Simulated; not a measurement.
A periodic model of amorphous Si63N88 on silicon (001): The first 64 atoms are the crystal; the cell repeats, so the film has two interfaces. The lateral cell is the crystal's; the film's thickness and make-up were set by hand, and it can trade atoms with the crystal. Some N atoms have gone into the silicon here, one as far as its middle layers, so the crystal's slices are not those of clean silicon. Levels at the Fermi energy are partly filled.

The film was packed at random, melted and quenched on the CHGNet potential while the crystal's atoms were held, annealed with the faces free, and all was then relaxed with DFT. N atoms were pushed apart under 1.9 Å during the dynamics, to hinder bonds among them. The hot cell started wider than the set density and was brought back towards it in steps. It is the lowest in DFT energy of 8 quenches. It is a model cell: composition and starting density were chosen by hand. No dispersion term was used.

```
CELL_PARAMETERS angstrom
     10.94000     0.00000     0.00000
      0.00000    10.94000     0.00000
      0.00000     0.00000    25.67538
ATOMIC_POSITIONS crystal
  Si 0.17128 0.40253 0.01778
  Si 0.34935 0.12163 0.02792
  Si 0.13026 0.90684 0.99892
  Si 0.36123 0.63101 0.02051
  Si 0.65260 0.44298 0.00308
  Si 0.90462 0.09437 0.97507
  Si 0.64228 0.94795 0.99793
  Si 0.92162 0.69141 0.00793
  Si 0.00470 0.01692 0.06971
  Si 0.25303 0.26627 0.07816
  Si 0.99148 0.50647 0.05674
  Si 0.24283 0.77976 0.06401
  Si 0.51387 0.02180 0.07007
  Si 0.78721 0.23028 0.06197
  Si 0.51277 0.51027 0.07176
  Si 0.75991 0.79302 0.05651
  Si 0.11852 0.13867 0.12334
  Si 0.38988 0.35993 0.13328
  Si 0.12585 0.63170 0.11217
  Si 0.37672 0.89532 0.11926
  Si 0.65637 0.13161 0.12042
  Si 0.87399 0.38928 0.11339
  Si 0.63089 0.66103 0.11265
  Si 0.88176 0.89149 0.12138
  Si 0.00151 0.27952 0.16997
  Si 0.24251 0.01161 0.17371
  Si 0.99950 0.75092 0.16859
  Si 0.26062 0.51444 0.16768
  Si 0.53982 0.24695 0.17754
  Si 0.77435 0.01796 0.18140
  Si 0.50582 0.77548 0.17204
  Si 0.75236 0.52593 0.16482
  Si 0.12757 0.40364 0.22043
  Si 0.31748 0.19128 0.21050
  Si 0.12301 0.87367 0.22174
  Si 0.38145 0.63913 0.22223
  Si 0.62683 0.40930 0.22092
  Si 0.88446 0.17462 0.23050
  Si 0.62230 0.90760 0.22803
  Si 0.86731 0.64484 0.22405
  Si 0.02224 0.98224 0.28750
  Si 0.23905 0.29299 0.28232
  Si 0.99883 0.51751 0.27141
  Si 0.24424 0.74303 0.27591
  Si 0.47848 0.03523 0.27185
  Si 0.74046 0.28649 0.27548
  Si 0.49783 0.51342 0.27886
  Si 0.73253 0.76853 0.27698
  Si 0.10110 0.17942 0.32908
  Si 0.38217 0.39130 0.33792
  Si 0.12690 0.61224 0.33086
  Si 0.34801 0.89211 0.32543
  Si 0.66310 0.15071 0.33908
  Si 0.86950 0.40685 0.32351
  Si 0.61989 0.64128 0.33223
  Si 0.87655 0.86832 0.32868
  Si 0.92305 0.29275 0.39549
  Si 0.17238 0.91139 0.38130
  Si 0.00150 0.74254 0.37732
  Si 0.26611 0.52157 0.39308
  Si 0.45606 0.21136 0.37776
  Si 0.80206 0.02215 0.38390
  Si 0.44344 0.73210 0.36621
  Si 0.62429 0.41823 0.41039
  Si 0.40546 0.37600 0.84301
  Si 0.79805 0.68134 0.68074
  Si 0.68060 0.24605 0.56294
  Si 0.01143 0.51871 0.86446
  Si 0.60242 0.74364 0.52660
  Si 0.55007 0.01186 0.79478
  Si 0.53708 0.47551 0.51269
  Si 0.93741 0.81975 0.74985
  Si 0.63157 0.45283 0.77039
  Si 0.78064 0.60400 0.91524
  Si 0.25407 0.10232 0.46695
  Si 0.13951 0.27623 0.56463
  Si 0.10367 0.32606 0.44880
  Si 0.67527 0.25758 0.83182
  Si 0.46008 0.19530 0.49427
  Si 0.14547 0.87673 0.68710
  Si 0.12087 0.11172 0.66349
  Si 0.52159 0.53059 0.94098
  Si 0.30405 0.43062 0.50944
  Si 0.26933 0.09402 0.75402
  Si 0.25124 0.36849 0.74735
  Si 0.18649 0.50081 0.63349
  Si 0.94291 0.57703 0.58127
  Si 0.51220 0.66810 0.68773
  Si 0.70320 0.02493 0.58453
  Si 0.80056 0.31956 0.94736
  Si 0.31850 0.58236 0.75559
  Si 0.91418 0.26646 0.67549
  Si 0.57600 0.85611 0.64201
  Si 0.62295 0.41665 0.67936
  Si 0.34906 0.28710 0.93238
  Si 0.06605 0.34338 0.92329
  Si 0.54691 0.72722 0.80108
  Si 0.70056 0.14804 0.44778
  Si 0.81331 0.90484 0.49343
  Si 0.92301 0.86659 0.91118
  Si 0.51299 0.75791 0.92117
  Si 0.87843 0.98625 0.69376
  Si 0.10689 0.86826 0.48948
  Si 0.83233 0.42215 0.49663
  Si 0.86637 0.68700 0.47517
  Si 0.10080 0.77945 0.87857
  Si 0.49575 0.23917 0.73989
  Si 0.28347 0.11102 0.84787
  Si 0.29277 0.78564 0.63228
  Si 0.66613 0.53675 0.60935
  Si 0.11331 0.62727 0.96951
  Si 0.88113 0.39654 0.74730
  Si 0.98176 0.90427 0.58542
  Si 0.16813 0.70976 0.78818
  Si 0.34131 0.88426 0.84401
  Si 0.72499 0.07736 0.89487
  Si 0.80445 0.61721 0.80081
  Si 0.78403 0.90565 0.80842
  Si 0.78112 0.54885 0.37728
  Si 0.23288 0.02582 0.56935
  Si 0.34272 0.69191 0.47871
  Si 0.94427 0.35191 0.59119
  Si 0.65401 0.12748 0.68587
  Si 0.13066 0.66463 0.56107
  Si 0.43270 0.91108 0.54182
  Si 0.07959 0.29298 0.79061
  Si 0.38881 0.00822 0.94930
  N  0.21576 0.43922 0.45004
  N  0.85319 0.76463 0.80039
  N  0.24592 0.64722 0.60903
  N  0.16373 0.22068 0.49625
  N  0.98357 0.13660 0.28214
  N  0.22984 0.40664 0.56832
  N  0.20092 0.31554 0.95751
  N  0.64499 0.60018 0.80096
  N  0.43258 0.65789 0.96060
  N  0.53591 0.32967 0.80376
  N  0.75381 0.35245 0.78715
  N  0.57345 0.26742 0.68199
  N  0.33755 0.24518 0.86735
  N  0.88503 0.64820 0.41047
  N  0.21560 0.01711 0.70193
  N  0.94819 0.37407 0.45278
  N  0.27249 0.99627 0.99604
  N  0.34060 0.23299 0.73720
  N  0.94496 0.24806 0.94855
  N  0.41575 0.16584 0.96589
  N  0.20321 0.83105 0.82951
  N  0.83732 0.95516 0.55994
  N  0.00333 0.74880 0.58440
  N  0.04866 0.50843 0.92979
  N  0.63535 0.00008 0.64730
  N  0.39641 0.55690 0.50308
  N  0.45882 0.79382 0.49820
  N  0.45119 0.67058 0.75046
  N  0.19161 0.15078 0.60518
  N  0.11596 0.02340 0.34083
  N  0.61386 0.17152 0.50263
  N  0.85481 0.55022 0.85751
  N  0.32850 0.45727 0.79711
  N  0.84413 0.56386 0.73760
  N  0.82499 0.31044 0.54522
  N  0.53609 0.53671 0.65346
  N  0.73780 0.24414 0.89281
  N  0.19623 0.73600 0.50245
  N  0.43802 0.78725 0.65683
  N  0.64963 0.74452 0.68005
  N  0.47187 0.14744 0.22327
  N  0.43805 0.34205 0.51199
  N  0.88085 0.56623 0.51688
  N  0.27001 0.48977 0.70210
  N  0.67157 0.43179 0.47693
  N  0.52329 0.90743 0.94956
  N  0.31686 0.99425 0.89085
  N  0.35879 0.06363 0.52285
  N  0.56800 0.09881 0.74133
  N  0.81278 0.13090 0.67932
  N  0.62529 0.64306 0.91130
  N  0.73419 0.99005 0.44675
  N  0.18441 0.96830 0.44582
  N  0.38372 0.15941 0.43465
  N  0.89705 0.12112 0.04061
  N  0.84319 0.16609 0.41485
  N  0.15746 0.76653 0.94173
  N  0.80784 0.60893 0.62191
  N  0.05806 0.36245 0.85420
  N  0.37948 0.01150 0.79753
  N  0.74298 0.04784 0.96128
  N  0.77613 0.47614 0.95519
  N  0.62565 0.87219 0.79323
  N  0.22919 0.54752 0.00282
  N  0.58449 0.87964 0.57013
  N  0.09883 0.96202 0.54490
  N  0.50977 0.10839 0.33055
  N  0.07842 0.25216 0.38916
  N  0.87238 0.81834 0.68823
  N  0.43625 0.41979 0.90695
  N  0.62937 0.09948 0.83957
  N  0.99314 0.96714 0.95725
  N  0.45497 0.77647 0.85521
  N  0.95276 0.83005 0.47631
  N  0.31950 0.90294 0.58783
  N  0.16675 0.13672 0.80364
  N  0.08548 0.64286 0.83825
  N  0.08806 0.78755 0.73810
  N  0.61390 0.23359 0.39930
  N  0.88573 0.97286 0.76127
  N  0.02034 0.97450 0.65196
  N  0.34367 0.66232 0.41080
  N  0.71797 0.29405 0.00615
  N  0.86162 0.72794 0.94201
  N  0.73397 0.76702 0.49337
  N  0.81405 0.95363 0.87179
  N  0.05220 0.21646 0.70018
  N  0.60316 0.59422 0.55194
```

Computed with PBE, scalar-relativistic without spin-orbit coupling (plane waves to 420 eV, PAW). Sampling: a 2×2×1 Γ-centred mesh; Fermi-Dirac width 0.05 eV; no spin polarisation. On the 2D mesh stress components reach 3.0 GPa and force components 0.16 eV/Å. The crystal spans z = 25.0 to 10.5 Å across the cell's face (c = 25.7 Å).

The quench (nominally 490 K/ps over its main leg) was far faster than any real one, so the model tends to hold more defects than a real film. One small periodic cell is one sample of the glass; other quenches scatter about these values.

log10 of the states by slice (weights in the atoms' Voronoi cells, binned by the atoms' height, so a slice without atoms reads 0 at all energies, which is no gap; states per eV and 1 Å slice, plus 0.01; Gaussian width 0.15 eV), x = z in Å, y = E - EF in eV:

```
|88889909988788887868977787|
|88889909988788887868987787|
|88889909988788887868887787|
|88789909988787887768876787|
|88789909988777877767765687|
|88788808887677877877755577|
|78778808887666766767644576|
|77667708877555654657745466|
|67556607776455675747735356|
|45445606675344563524522234|
|56456706675343333211101243|
|56456605554345667454312244|
|67566605556456887655423366|
|78667707767456776644434476|
|78777807777454564536535576|
|78778808877554665636646586|
|88788808877565666645556687|
|88788808978666776756656687|
|88888808978777887867767797|
|89889909978878887878877797|
|88889909978888888888988897|
|88889909978888987889988897|
|88889909978888887889978897|
|88889909978888888879978897|
|88789909978898888879978898|
|88788909978888988879978897|
|88778909978888988989988897|
|88778808878888888989988898|
|88778808978888988879988898|
|88678808879888988979988898|
|88677808889898988979988898|
|88677808879898988979988898|
|88677808878899988989988998|
|88677707878899988989988898|
|88677808878899988979988898|
```
Scale: ten equal steps from -2.000 (start of '0') to 0.9457 (end of '9'), in the order '0123456789'; x runs from 0.494 to 25.2, y from -6.00 (bottom) to 2.50 (top).

The film has filled gap states; no band offsets are read from this model.
